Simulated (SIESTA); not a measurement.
**A short convergence ladder for Os (P6_3/mmc, 2 atoms in the cell)**

```
Os
1.0
    1.35817    -2.35243     0.00000
    1.35817     2.35243     0.00000
    0.00000     0.00000     4.29840
Os
2
Direct
  0.33333   0.66667   0.25000
  0.66667   0.33333   0.75000
```

Base method: GGA PBE, numerical atomic orbitals DZP, PseudoDojo PBE standard norm-conserving potentials (rewritten from UPF to PSML) in SIESTA.

Base settings: XC.functional = GGA; XC.authors = PBE; potentials = PseudoDojo PBE standard; PAO.BasisSize = DZP; PAO.EnergyShift = 0.01 Ry; MeshCutoff = 300 Ry; kgrid.MonkhorstPack = 6 6 4; OccupationFunction = FD; ElectronicTemperature = 0.1 eV; MaxSCFIterations = 150.

Core times come from one kind of shared machine, to one figure; runs under 30 s give none.

**The force threshold of a relaxation**

On Os (P-3m1, 2 atoms in the cell): one atom moved by 0.15 angstrom.

In this ladder: MD.TypeOfRun = Broyden; MD.Steps = 40.

The mesh stays at the base's, so the ladder's end is converged at best in this setting alone.

Only quantities that move along the ladder and can be compared are tabulated.

| MD.MaxForceTol | largest force left (eV/Å) | relaxation steps | core time / last (rough) |
|---|---|---|---|
| 0.2 eV/Ang | 0.0158 | 3 | 0.2 |
| 0.1 eV/Ang | 0.0158 | 3 | 0.2 |
| 0.05 eV/Ang | 0.0158 | 3 | 0.2 |
| 0.03 eV/Ang | 0.0158 | 3 | 0.3 |
| 0.02 eV/Ang | 0.0158 | 3 | 0.2 |
| 0.01 eV/Ang | 0.0075 | 4 | 0.3 |
| 0.005 eV/Ang | 0.0035 | 5 | 0.3 |
| 0.002 eV/Ang | 0.0016 | 14 | 0.6 |
| 0.001 eV/Ang | 0.0005 | 17 | 1 |

Coarsest MD.MaxForceTol that holds the largest force left within 0.01 eV/Å of the last step, with all finer ones: 0.01 eV/Ang, at about 0.3 of the last step's time; the step before is off by 0.015 eV/Å.

On the base run: the starting cell has typed, rounded lattice constants, without a prior relaxation at this level. Its lattice was rescaled by up to half a per cent. Spin polarisation is off. Values carry the incompleteness of an atom-centred basis. In the base run, with a pressure of about 14 GPa the cell is away from its equilibrium volume at this level. Without a gap this mesh is coarse (it stands for a supercell whose shortest vector is 16 Å).
